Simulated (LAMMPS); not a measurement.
System: a symmetric tilt boundary about [11-2] in Cu (fcc), boundary plane (714) of one grain on (174) of the other.

Method: classical force field (static), pair style eam/alloy, file Cu_mishin1.eam.alloy, run in LAMMPS.

```yaml
boundary energy (lowest found): 0.904 J/m²
excess_volume: 0.27 Å
"Σ": 11
rotation_about_the_axis: 62.96 °
disorientation (full cubic symmetry): 50.48 °
largest_excess_energy_of_an_atom: 0.25 eV
lattice constant at 0 K: 3.615 Å
cost: about 60 core-seconds (a rough figure)
```

Potential: file Cu_mishin1.eam.alloy of the LAMMPS distribution; its header cites Mishin, Phys Rev B, 63, 224106 (2001).
